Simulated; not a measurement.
Given:

```
CELL_PARAMETERS angstrom
      0.00000     2.81477     2.63520
      2.81477     0.00000     2.63520
      2.81477     2.81477     0.00000
ATOMIC_POSITIONS crystal
  Si 0.00000 0.00000 0.00000
  Si 0.25000 0.25000 0.25000
```

Level of theory: PBE with spin-orbit coupling, rigid bands (plane waves, PAW). Condition of this run: biaxial stress in (001) of -5.4 GPa (compression positive) (the target of the relaxation). How the cell was made: cell and atoms relaxed with PBEsol, then loaded as said.

### Question
Is this a good metal at this level?

### Answer
No. No gap shows, but r2SCAN opens one on the same cell, so the missing gap may be the functional's error (that test had no spin-orbit coupling). N(E_F) = 0.0134 states/eV a cell at 300 K and the Drude plasma energy along the best axis is 0.25 eV, several times under that of a simple or noble metal.
